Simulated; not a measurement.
The reference is ZnSe in the rock salt structure (space group Fm-3m, No. 225; a = 5.271 Å; a hypothetical phase, not in the database extracts checked; relaxed with 0.1 eV smearing). Axes: x, y, z lie along the cube axes.

Structures relaxed with PBEsol/PAW, no spin-orbit coupling.

Base:

Simulated powder pattern, Cu Kα1, λ = 1.54056 Å (kinematic, ideal powder, no thermal factors, no anomalous dispersion; the 14 strongest lines at most, above 2 %, up to 2θ = 90°):

```csv
2θ (°),I/Imax (%),hkl
33.99,100,(200)
48.83,70,(220)
60.82,24,(222)
71.54,11,(400)
81.62,30,(420)
```

After one change:

Simulated powder pattern, Cu Kα1, λ = 1.54056 Å (kinematic, ideal powder, no thermal factors, no anomalous dispersion; the 14 strongest lines at most, above 2 %, up to 2θ = 90°):

```csv
2θ (°),I/Imax (%)
33.07,100
33.89,94
34.64,88
47.91,35
48.23,34
48.55,33
48.69,33
48.73,33
49.79,31
60.06,17
60.18,17
60.87,16
61.29,16
69.39,11
```

What was done to the base?
(A) strain tensor (xx, yy, zz, yz, xz, xy) = (+0.31, −1.82, +2.70, −0.17, −0.32, −1.04) %
(B) biaxial strain +2.08 %, plane normal [001], relaxed out of plane
(C) uniaxial stress, 5 GPa tension along x
(D) uniaxial strain ε_zz = −2.61 %

A, strain tensor (xx, yy, zz, yz, xz, xy) = (+0.31, −1.82, +2.70, −0.17, −0.32, −1.04) %. Its volume per atom is 18.51 Å³ against 18.31 Å³, and its space group is P-1 (No. 2).

Stability under load was not tested beyond the relaxation. All final runs are without spin polarisation.
